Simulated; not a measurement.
A computed series for BeSe: response to strain

Consider BeSe in the zinc blende structure (space group F-43m, No. 216; a = 5.1776 Å). Axes: x, y, z lie along the cube axes.

Strains are applied to the cell and any free atomic positions relax.

Calculations: Kohn–Sham DFT with the PBE functional, run with PAW and 420 eV plane waves, scalar-relativistic without spin-orbit coupling.

Candidates:
(a) tensor shear ε_xy = +1.43 %
(b) tensor shear ε_xy = +0.57 %
(c) tensor shear ε_xy = +2.00 %
(d) tensor shear ε_xy = +1.71 %
(e) tensor shear ε_xy = +0.86 %

Before the change:

The band gap is 2.67 eV.

**Question.** Order them by band gap, highest first.

**Answer.** (b) tensor shear ε_xy = +0.57 % (2.63 eV), (e) tensor shear ε_xy = +0.86 % (2.60 eV), (a) tensor shear ε_xy = +1.43 % (2.54 eV), (d) tensor shear ε_xy = +1.71 % (2.51 eV), (c) tensor shear ε_xy = +2.00 % (2.47 eV)

Whether these cells are dynamically stable was not tested.
